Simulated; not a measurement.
The reference is CdSe in the zinc blende structure (space group F-43m, No. 216; a = 6.196 Å).

The other end (x = 1) is CdAs in the zinc blende structure (space group F-43m, No. 216; a hypothetical phase, not in the database extracts checked): 28.84 Å³/atom, gap zero; this end may not be an ambient phase.

All numbers come from DFT with PBE, PAW potentials and a 420 eV plane-wave cutoff, without spin-orbit coupling.

As replaces a fraction x of Se; each row is one arrangement (x, atoms in the cell, starting space group or random), fully relaxed.

One change was made to it. Results:

```csv
quantity,base,after
band gap,0.49 eV,zero
mixing energy (to 0.01 eV only: unlike meshes or grids) (against an end that may be hypothetical),–,+0.04 eV/atom
volume per atom,29.74 Å³,29.41 Å³
mean first-shell distances,–,"Se–Cd 2.694 Å (end compound 2.683 Å), As–Cd 2.655 Å (end compound 2.656 Å)"
```

Q: What was done to the base?
(A) x(As) = 0.667, 6 atoms, P3m1
(B) x(As) = 0.5, 8 atoms, R3m
(C) x(As) = 0.5, 8 atoms, I-42d
(D) x(As) = 0.25, 8 atoms, R3m

A: C, x(As) = 0.5, 8 atoms, I-42d. For comparison, the mean first-shell distances in the other runs: x(As) = 0.5, 8 atoms, R3m gives Se–Cd 2.668 Å (end compound 2.683 Å), As–Cd 2.680 Å (end compound 2.656 Å); x(As) = 0.25, 8 atoms, R3m gives Se–Cd 2.676 Å (end compound 2.683 Å), As–Cd 2.687 Å (end compound 2.656 Å); x(As) = 0.667, 6 atoms, P3m1 gives Se–Cd 2.664 Å (end compound 2.683 Å), As–Cd 2.673 Å (end compound 2.656 Å).

These are small ordered cells, not random alloys; other orderings at the same x differ. No phonon test of stability was made. The final runs are not spin-polarised. An odd electron count without spin: CdAs and Cd4AsSe3.
